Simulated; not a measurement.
A computed series for MoTe2: response to strain

The reference is MoTe2 in the 2H-MoS2 type structure (space group P6_3/mmc, No. 194; a = 3.497 Å, c = 13.697 Å; layered, stacked along the Cartesian z axis). Axes: x lies along a and z along c of the hexagonal cell.

Strains are applied to the cell and any free atomic positions relax.

Levels (PAW, earlier PAW set): PBE-D3(BJ) (420 eV, spin-orbit coupling left out); r2SCAN (500 eV, no spin-orbit coupling); HSE06 (420 eV, scalar-relativistic without spin-orbit coupling); PBE+SOC (420 eV, with spin-orbit coupling).

Band gaps by level, all at the geometries relaxed with PBE-D3(BJ):

```
case                            PBE-D3(BJ)   r2SCAN    HSE06  PBE+SOC
------------------------------  ----------  -------  -------  -------
base                               0.60 eV  0.71 eV  0.98 eV  0.59 eV
isotropic strain +0.22 %           0.61 eV  0.72 eV  0.99 eV  0.60 eV
isotropic strain +0.59 %           0.63 eV      ___      ___  0.62 eV
uniaxial strain ε_zz = −5.26 %        zero        –        –        –
```

Q: Complete the table.

A: 
- isotropic strain +0.59 %, r2SCAN: 0.74 eV
- isotropic strain +0.59 %, HSE06: 1.01 eV

Single points use the geometry relaxed with PBE-D3(BJ). The hybrid gap comes from the SCF mesh plus the semilocal run's edge points and a few special points and is an upper bound. A case with no gap was solved on a k-mesh chosen for an insulator, which is coarse for it. Differences between runs with and without spin-orbit coupling are approximate. With Te present, leaving out spin-orbit coupling can change the band edges. Whether these cells are dynamically stable was not tested. The runs without spin-orbit coupling are not spin-polarised. The D3 term's C6 switches between coordination references near this geometry, which can add small steps to energies. The zero or small gap of MoTe2 under uniaxial strain ε_zz = −5.26 % can change with the level of theory.
